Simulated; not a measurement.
Consider the following.

```yaml
crystal:
  lattice:
    - [2.40142, 1.38646, 4.36856]
    - [-2.40142, 1.38646, 4.36856]
    - [0.00000, -2.77293, 4.36856]
  atoms:
    - { symbol: Al, position: [0.35215, 0.35215, 0.35215] }
    - { symbol: Al, position: [0.14785, 0.14785, 0.14785] }
    - { symbol: Al, position: [0.64785, 0.64785, 0.64785] }
    - { symbol: Al, position: [0.85215, 0.85215, 0.85215] }
    - { symbol: O, position: [0.55621, 0.94379, 0.25000] }
    - { symbol: O, position: [0.25000, 0.55621, 0.94379] }
    - { symbol: O, position: [0.94379, 0.25000, 0.55621] }
    - { symbol: O, position: [0.44379, 0.05621, 0.75000] }
    - { symbol: O, position: [0.75000, 0.44379, 0.05621] }
    - { symbol: O, position: [0.05621, 0.75000, 0.44379] }
```

No spin polarisation.

Method: plane-wave PAW DFT at the PBE level (unnamed code 420 eV), spin-orbit coupling left out. Settings: 8×8×8 k-points, 0.05 eV Fermi–Dirac smearing.

**Question.** Estimate the width of the top valence band.

**Answer.** 0.61 eV.

**Question.** What is the computed valence-band top at Γ (three highest levels, from the VBM)?

**Answer.** 0.00, -0.03, -0.03 eV.

**Question.** What gap character does the calculation give?

**Answer.** Direct at Γ.

Load acts through the strain it causes; cell and atoms are relaxed under it. No phonon test of stability was made. The cell was made from Al₂O₃ in the corundum structure (space group R-3c, No. 167) by this change: pressure 0.9 GPa.
